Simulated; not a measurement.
Start of a relaxation of Pt 7H (hccchhh) (a stacking that need not occur in nature):

```
CELL_PARAMETERS angstrom
      2.80865     0.00000     0.00000
     -1.40432     2.43236     0.00000
      0.00000     0.00000    16.05275
ATOMIC_POSITIONS crystal
  Pt 0.00000 0.00000 0.00000
  Pt 0.66667 0.33333 0.14286
  Pt 0.33333 0.66667 0.28571
  Pt 0.00000 0.00000 0.42857
  Pt 0.66667 0.33333 0.57143
  Pt 0.00000 0.00000 0.71429
  Pt 0.66667 0.33333 0.85714
```

Method: PBE (plane waves to 420 eV, PAW). No spin–orbit coupling. Its k-point mesh 27×27×7, Fermi–Dirac width 0.1 eV.

Held fixed: nothing of the cell; free forces relaxed under 0.01 eV/Å.

What does it relax into, and how much energy is released?

The energy falls by 0.038 eV, and the end has space group P-3m1, which the start had and the run cannot lower.

```
CELL_PARAMETERS angstrom
      2.78618     0.00000     0.00000
     -1.39309     2.41291     0.00000
      0.00000     0.00000    16.36919
ATOMIC_POSITIONS crystal
  Pt 0.00000 0.00000 0.00214
  Pt 0.66667 0.33333 0.14480
  Pt 0.33333 0.66667 0.28571
  Pt 0.00000 0.00000 0.42663
  Pt 0.66667 0.33333 0.56928
  Pt 0.00000 0.00000 0.71360
  Pt 0.66667 0.33333 0.85783
```
